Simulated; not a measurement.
Cell and atoms of amorphous Si18O26C12H24:

```
C6H12O13Si9
1.0
    9.87913    -0.07684     0.28017
   -0.07684    11.33415    -0.20750
    0.28017    -0.20750    10.80701
Si O C H
18 26 12 24
Direct
  0.12681   0.57515   0.57178
  0.08748   0.19609   0.89238
  0.58926   0.63874   0.61993
  0.38515   0.66073   0.40388
  0.00792   0.76822   0.75731
  0.82949   0.57899   0.89837
  0.88182   0.00990   0.76295
  0.66360   0.64437   0.07297
  0.81643   0.24476   0.04053
  0.63328   0.05845   0.46465
  0.82910   0.52115   0.48388
  0.81540   0.45654   0.21044
  0.42065   0.91607   0.31099
  0.87803   0.13701   0.28936
  0.65353   0.19142   0.79127
  0.51703   0.29763   0.57702
  0.04193   0.43732   0.02780
  0.38130   0.48531   0.15627
  0.73917   0.57897   0.19580
  0.52183   0.96191   0.41957
  0.98405   0.52694   0.93297
  0.99322   0.51434   0.51616
  0.83834   0.14566   0.14079
  0.17987   0.13952   0.99320
  0.95384   0.89173   0.70174
  0.09387   0.70205   0.64222
  0.35161   0.79050   0.35906
  0.49497   0.90060   0.17404
  0.25103   0.59816   0.46877
  0.67554   0.01230   0.60027
  0.98050   0.28965   0.98488
  0.51148   0.67159   0.49729
  0.17491   0.27769   0.79929
  0.74224   0.20043   0.92047
  0.75266   0.36277   0.10447
  0.99089   0.09956   0.82794
  0.98065   0.46118   0.16775
  0.78423   0.45778   0.81053
  0.18077   0.48173   0.67248
  0.75976   0.05898   0.36047
  0.71180   0.92329   0.98561
  0.57420   0.19155   0.47785
  0.87731   0.69115   0.80885
  0.12895   0.27348   0.45341
  0.02227   0.28589   0.41385
  0.51397   0.53671   0.03474
  0.70461   0.43532   0.71313
  0.29370   0.51665   0.74294
  0.48222   0.13745   0.85135
  0.80747   0.39264   0.36666
  0.53684   0.74625   0.74608
  0.74526   0.07516   0.69351
  0.79731   0.94790   0.91448
  0.90244   0.28671   0.36483
  0.70618   0.52576   0.61696
  0.63599   0.32896   0.70324
  0.38513   0.25409   0.63253
  0.31019   0.00142   0.30395
  0.70208   0.36174   0.38378
  0.41756   0.10842   0.77644
  0.55614   0.45490   0.99132
  0.55399   0.83233   0.14798
  0.49551   0.06411   0.91315
  0.27456   0.12352   0.97067
  0.28061   0.58812   0.15141
  0.49063   0.40038   0.50058
  0.42687   0.75878   0.75397
  0.00701   0.07216   0.28845
  0.18978   0.42173   0.01896
  0.38635   0.52447   0.68123
  0.27572   0.60102   0.79422
  0.43635   0.57474   0.30072
  0.81204   0.63363   0.41943
  0.10118   0.79680   0.85729
  0.58326   0.83085   0.71766
  0.57404   0.72549   0.83638
  0.14449   0.33084   0.73697
  0.46098   0.58478   0.96543
  0.43339   0.21181   0.90371
  0.31165   0.44803   0.80833
```

Methods: PBE, scalar-relativistic without spin-orbit coupling; r2SCAN, scalar-relativistic without spin-orbit coupling; HSE06, scalar-relativistic without spin-orbit coupling. Neutral PBE cell, which sets geometry, pressure and energy: sampling: a 2×2×2 Γ-centred mesh; Fermi-Dirac width 0.02 eV; no spin polarisation. Exact exchange is cut at the faces of this 10 Å cell, which leaves hybrid gaps a finite-size error.

A CHGNet melt-quench gave the starting glass, which DFT then relaxed. O atoms were pushed apart during the dynamics, to hinder bonds among them. The hot cell started wider than the set density and was brought back towards it in steps. It is the lowest in DFT energy of 2 quenches. It is a model cell: composition and starting density were chosen by hand, and all elements were melted together. No dispersion term was used. Cooling ran many orders faster than in experiment, which tends to leave more defects and strain. One small periodic cell is one sample of the glass; other quenches scatter about these values. Volume and shape were free in the relaxation.

Q: Give the pressure, the energy against reference phases and the spacing of the highest filled and lowest empty levels.

A: 
The pressure on a 2×2×2 Γ-centred mesh comes out as 0.03 GPa and the largest force and stress component on that mesh (the relaxation ran on the zone centre alone) is 0.05 eV/Å and 0.1 GPa. The energy relative to alpha cristobalite + CH4 gas + 6H silicon carbide + graphite (lowest mix at this level among the phases computed, not always the ambient ones) is 0.415 eV/atom, the gap between localised states on a 2×2×2 Γ-centred mesh (PBE) is 1.08 eV and the gap between localised states at the zone centre (PBE) comes out as 1.12 eV. The gap between localised states at the zone centre (r2SCAN) is 1.30 eV and the gap between localised states at the zone centre (HSE06) is 2.04 eV. The distance between the nearest levels spread over more than a fifth of the atoms or a third of the atoms of their main element (six at least) (PBE, zone centre) is 3.18 eV.

Q: At PBE and the zone centre, how localised are the states just below and above the Fermi level (participation number: the atoms over which a state spreads)?

A: The highest filled state is spread over 5.2 atoms' worth, largest on Si8, with weights by element (charge in smoothed Voronoi cells) Si 0.54, H 0.21, O 0.16. The lowest empty state is spread over 3.1 atoms' worth, largest on C53, with weights by element (charge in smoothed Voronoi cells) C 0.51, O 0.38, Si 0.08.

At PBE the levels at both edges of the gap are localised (band-tail or defect states), and the nearest spread-out levels lie 3.2 eV apart at the zone centre.

Neighbours within Si-Si 2.60 Å, Si-O 2.00 Å, Si-C 2.19 Å, Si-H 1.72 Å, O-O 1.58 Å, O-C 1.62 Å, O-H 1.20 Å, C-C 1.78 Å, C-H 1.32 Å, H-H 0.90 Å count as bonded. Two cations that share two anions don't count as bonded, nor two that share one unless they lie closer than Si-Si 2.38 Å, Si-C 2.00 Å, C-C 1.63 Å.

A PBE run started with 1 μB on atoms that lack a bond or may hold spare charge lost its moments; other starts weren't tried.
